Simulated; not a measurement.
This concerns the energy of one form of H3C4 over another. The value is E(A) − E(B), in meV per atom.

A: H3C4 (Pbca), 56 atoms in the cell; this is a structure built by hand that this text hasn't matched to a measured one, k-point mesh 4×4×5 on the run's own vectors.
```yaml
crystal:
  lattice:
    - [9.23087, 0.00000, 0.00000]
    - [0.00000, 9.08726, 0.00000]
    - [0.00000, 0.00000, 6.76790]
  atoms:
    - { symbol: C, position: [0.84803, 0.68098, 0.03782] }
    - { symbol: C, position: [0.81849, 0.55871, 0.92746] }
    - { symbol: C, position: [0.94670, 0.46341, 0.93774] }
    - { symbol: C, position: [0.00465, 0.33255, 0.87594] }
    - { symbol: C, position: [0.15199, 0.31902, 0.96217] }
    - { symbol: C, position: [0.18152, 0.44129, 0.07253] }
    - { symbol: C, position: [0.05332, 0.53659, 0.06225] }
    - { symbol: C, position: [0.99536, 0.66745, 0.12405] }
    - { symbol: H, position: [0.77727, 0.77463, 0.06171] }
    - { symbol: H, position: [0.71948, 0.53524, 0.84654] }
    - { symbol: H, position: [0.95528, 0.25001, 0.78096] }
    - { symbol: H, position: [0.22275, 0.22537, 0.93827] }
    - { symbol: H, position: [0.28054, 0.46476, 0.15345] }
    - { symbol: H, position: [0.04474, 0.74999, 0.21903] }
    - { symbol: C, position: [0.65197, 0.31902, 0.53782] }
    - { symbol: C, position: [0.68151, 0.44129, 0.42746] }
    - { symbol: C, position: [0.55330, 0.53659, 0.43774] }
    - { symbol: C, position: [0.49535, 0.66745, 0.37594] }
    - { symbol: C, position: [0.34801, 0.68098, 0.46217] }
    - { symbol: C, position: [0.31848, 0.55871, 0.57253] }
    - { symbol: C, position: [0.44668, 0.46341, 0.56225] }
    - { symbol: C, position: [0.50464, 0.33255, 0.62405] }
    - { symbol: H, position: [0.72273, 0.22537, 0.56171] }
    - { symbol: H, position: [0.78052, 0.46476, 0.34654] }
    - { symbol: H, position: [0.54472, 0.74999, 0.28096] }
    - { symbol: H, position: [0.27725, 0.77463, 0.43827] }
    - { symbol: H, position: [0.21946, 0.53524, 0.65345] }
    - { symbol: H, position: [0.45526, 0.25001, 0.71903] }
    - { symbol: C, position: [0.34803, 0.81902, 0.96218] }
    - { symbol: C, position: [0.31849, 0.94129, 0.07254] }
    - { symbol: C, position: [0.44670, 0.03659, 0.06226] }
    - { symbol: C, position: [0.50465, 0.16745, 0.12406] }
    - { symbol: C, position: [0.65199, 0.18098, 0.03783] }
    - { symbol: C, position: [0.68152, 0.05871, 0.92747] }
    - { symbol: C, position: [0.55332, 0.96341, 0.93775] }
    - { symbol: C, position: [0.49536, 0.83255, 0.87595] }
    - { symbol: H, position: [0.27727, 0.72537, 0.93829] }
    - { symbol: H, position: [0.21948, 0.96476, 0.15346] }
    - { symbol: H, position: [0.45528, 0.24999, 0.21904] }
    - { symbol: H, position: [0.72275, 0.27463, 0.06173] }
    - { symbol: H, position: [0.78054, 0.03524, 0.84655] }
    - { symbol: H, position: [0.54474, 0.75001, 0.78097] }
    - { symbol: C, position: [0.15197, 0.18098, 0.46218] }
    - { symbol: C, position: [0.18151, 0.05871, 0.57254] }
    - { symbol: C, position: [0.05330, 0.96341, 0.56226] }
    - { symbol: C, position: [0.99535, 0.83255, 0.62406] }
    - { symbol: C, position: [0.84801, 0.81902, 0.53783] }
    - { symbol: C, position: [0.81848, 0.94129, 0.42747] }
    - { symbol: C, position: [0.94668, 0.03659, 0.43775] }
    - { symbol: C, position: [0.00464, 0.16745, 0.37595] }
    - { symbol: H, position: [0.22273, 0.27463, 0.43829] }
    - { symbol: H, position: [0.28052, 0.03524, 0.65346] }
    - { symbol: H, position: [0.04472, 0.75001, 0.71904] }
    - { symbol: H, position: [0.77725, 0.72537, 0.56173] }
    - { symbol: H, position: [0.71946, 0.96476, 0.34655] }
    - { symbol: H, position: [0.95526, 0.24999, 0.28097] }
```

B: H3C4 (P2₁/c), 56 atoms in the cell; this is a structure built by hand that this text hasn't matched to a measured one, k-point mesh 4×4×5 on the run's own vectors.
```xyz
56
Lattice="10.4128 0.0000 -0.3054 0.0000 8.0615 0.0000 -2.6518 0.0000 6.6870" Properties=species:S:1:pos:R:3 pbc="T T T"
C      6.1429     5.3582     1.4229
C      5.3193     4.3144     1.7351
C      5.8813     3.6664     2.9288
C      5.7134     2.6440     3.8199
C      6.8244     2.7033     4.8061
C      7.6480     3.7473     4.4939
C      7.0859     4.3952     3.3003
C      7.2539     5.4176     2.4091
H      6.0379     6.0500     0.5922
H      4.4207     4.0141     1.2033
H      4.9274     1.8933     3.8460
H      6.9295     2.0115     5.6368
H     -1.8662     4.0475     5.3311
H      8.0399     6.1682     2.3830
C      1.6180     2.7033     4.9588
C      2.4416     3.7472     4.6465
C      1.8796     4.3951     3.4529
C      2.0476     5.4175     2.5617
C      0.9366     5.3582     1.5756
C      0.1130     4.3143     1.8877
C      0.6750     3.6663     3.0814
C      0.5071     2.6439     3.9726
H      1.7231     2.0116     5.7895
H      3.3403     4.0474     5.1783
H      2.8335     6.1682     2.5357
H      0.8314     6.0500     0.7449
H      9.6272     4.0140     1.0505
H     -0.2790     1.8933     3.9986
C      2.9439     1.3275     1.6153
C      3.7676     0.2836     1.3030
C      3.2055     7.6972     0.1094
C      0.7216     6.6747     5.9052
C     -0.3894     6.7341     4.9191
C     -1.2129     7.7780     5.2312
C     -0.6509     0.3645     6.4249
C      1.8330     1.3868     0.6291
H      3.0490     2.0192     2.4460
H      4.6662     8.0449     1.8348
H      1.5076     5.9241     5.8792
H     -0.4945     6.0423     4.0884
H      8.3013     0.0168     4.3940
H      1.0470     2.1375     0.6551
C      4.8170     6.7341     4.7664
C      3.9934     7.7779     5.0786
C      4.5554     0.3644     6.2723
C      7.0393     1.3868     0.4764
C      8.1503     1.3275     1.4626
C      8.9739     0.2835     1.1504
C      8.4119     7.6971    -0.0432
C      5.9280     6.6747     5.7526
H      4.7119     6.0423     3.9357
H      3.0948     0.0166     4.5468
H      6.2533     2.1375     0.5025
H      8.2554     2.0192     2.2933
H     -0.5403     8.0448     1.9876
H      6.7140     5.9240     5.7265
```

Computed with an electronic-structure code (plane waves, PAW), the program's default PAW set, cutoff 420 eV, 500 eV for r2SCAN. The structures are at rest with PBE+D3(BJ); other levels are single points on them. HSE06 runs on coarser k-point meshes, mended by the PBE difference between the two meshes. Neutral cells; Fermi-Dirac smearing of at most 0.05 eV in the solids, energies taken to zero width. The lattices are those relaxed with PBE+D3(BJ), so at other levels the solids can be strained, which adds to the spread. Larger cells are relaxed from a start prepared with the learned potential CHGNet, on a coarser mesh till forces fall under 0.03 eV/Å, which some starts already meet. A dispersion term (D3(BJ), or D4 for r2SCAN) was computed beside these levels and is taken off wherever the name lacks it. Static lattices, no vibrational contributions. The structures are the rest points that the relaxations reached, not proven lowest.

Task: What is the computed value (PBE+D3(BJ))?

Result: 1 meV/atom for A less B, too close to call.

Task: What do the other levels give, and how wide is the spread?

Result: 
```
Functional  value (meV/atom)  less PBE+D3(BJ)
----------  ----------------  ---------------
PBE                       -1               -2
r2SCAN                     1                0
HSE06                      0               -1
```

The levels shown span only 2 meV/atom, too little to tell them apart.

The program is a first-principles code.
